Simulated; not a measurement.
A run: TiB2 with a change (pressure 30 GPa); the program, LDA, PAW, cutoff 420 eV, no spin-orbit coupling.

Input:

Input:
```yaml
crystal:
  lattice:
    - [2.9327128358, 0, 0]
    - [-1.4663564179, 2.5398038178, 0]
    - [0, 0, 3.0674411463]
  atoms:
    - { symbol: Ti, position: [0, 0, 0] }
    - { symbol: B, position: [0.6666666667, 0.3333333333, 0.5] }
    - { symbol: B, position: [0.3333333333, 0.6666666667, 0.5] }
basis: { ecutwfc: 420, ecutrho_ratio: 4, xc_grid: 2, fft_grid_basis: typed }
kpoints: { mp_grid: { grid: [13, 13, 10] } }
hamiltonian:
  xc: lda
  dispersion: none
  pseudopotentials: { kind: paw }
scf: { occupations: { method: fermi_dirac, width: 0.05 } }
relax: { f_tol: 0.01, max_steps: 60, cell: { stress_tol: 0.02, p_target: 30 } }
output: { forces: true, stress: true }
checkpoint: { write: state.ck, write_every: 1000 }
```

Output (explanatory and most iteration lines left out):

```
Relaxation: its limit of steps is 60 (relax.max_steps)
Pseudopotential: Ti, paw, valence charge 12
Pseudopotential: B, paw, valence charge 3
Crystal: 3 atoms, lattice volume = 22.848 Å³
Basis set: ecut = 420 eV, 431 PW (Γ), exchange–correlation on 40×40×48 points (8 copies of the dense FFT grid, shifted against one another)
Bands: 13, of which v1, the nominal top of the filled ones, is band 9 counted from 1 (8 counted from 0)
Symmetry: 24 space group operations
Space group: P6/mmm (ITA 191), of the structure as read, at distance tolerance 2.8e-5 Å
k-points: 126 of 1690
Functional: x = slater, c = lda
SCF iter   1: F=—  HF=-2753.195387 eV  |F-HF|=—  |Δ(HF+E_count)|=         —  Δρ=7.03e-3  dr2=5.68e-3  ethr=1.77e-3  ⟨swp⟩=4.7  Hψ=7844  notcnv=0
SCF iter   2: F=—  HF=-2753.193837 eV  |F-HF|=—  |Δ(HF+E_count)|=   1.55e-3  Δρ=3.56e-3  dr2=1.62e-3  ethr=3.15e-5  ⟨swp⟩=2.6  Hψ=3609  notcnv=0
SCF 1 converged in 6 iterations: F = -2753.193355 eV  dr2 = 1.40e-10
relax step   1: F+E_penalty+E_count = -2753.19335517 eV  Δ(F+E_penalty+E_count) = +0.000e0 eV  max|allowed force component| = 1.850e-16 eV/Å  Δτ_max = 0.0000 Å  P = +22.499 GPa  Ω = 22.848 Å³  (6 SCF iters, dr2 threshold 1.00e-7 eV, accepted)
[... steps on the carried basis left out ...]
relax step   7: F+E_penalty+E_count = -2753.11924577 eV  Δ(F+E_penalty+E_count) = +1.792e-6 eV  max|allowed force component| = 2.220e-16 eV/Å  Δτ_max = 0.0000 Å  P = +29.999 GPa  Ω = 22.395 Å³  stress off target by 5.41e-4 GPa  SCF on the basis re-selected at this cell (its energy is not comparable with the rows above)  (6 SCF iters)
SCF converged after 6 iterations
Free energy (F): -2753.119246 eV
Internal energy: -2753.116333 eV  (E = F + TS)
E sigma→0 (E₀):  -2753.117790 eV
Entropy (-TS):   -0.002912 eV (-0.971 meV/atom)
Fermi energy:    17.212618 eV
--- Forces (eV/Å), atoms counted from 1 ---
  atom   1  Ti    -0.00000000    -0.00000000     0.00000000
  atom   2  B      0.00000000    -0.00000000     0.00000000
  atom   3  B      0.00000000     0.00000000     0.00000000
--- Stress (GPa, compression-positive) ---
       29.999459       0.000000       0.000000
        0.000000      29.999459       0.000000
        0.000000       0.000000      29.999550
  P = ⅓ Tr σ = 29.9995 GPa (299.995 kbar)
--- Relaxed structure (5 steps of the walk, 5 accepted, 2 SCFs on fresh bases) ---
  cell:  # Å, volume = 22.3947 Å³
    - [2.915504550423655, 1.2958960310542051e-37, 0.0]
    - [-1.4577522752118275, 2.524901005516014, 0.0]
    - [0.0, 0.0, 3.0421893880840782]
  atoms:
    - { symbol: Ti, position: [7.580212330163383e-35, -3.0015990381198314e-35, 0.0] }
    - { symbol: B, position: [0.6666666666666667, 0.33333333333333337, 0.5] }
    - { symbol: B, position: [0.33333333333333337, 0.6666666666666667, 0.5] }
```

TiB$_{2}$ is a metal; convergence with the k-mesh was not tested in this run. Load acts through the strain it causes; cell and atoms are relaxed under it. Stability against distortions was not tested. Competing high-pressure phases were not computed. All final runs are without spin polarisation. The cell was made from TiB$_{2}$ (space group P6/mmm, No. 191) by this change: pressure 30 GPa.
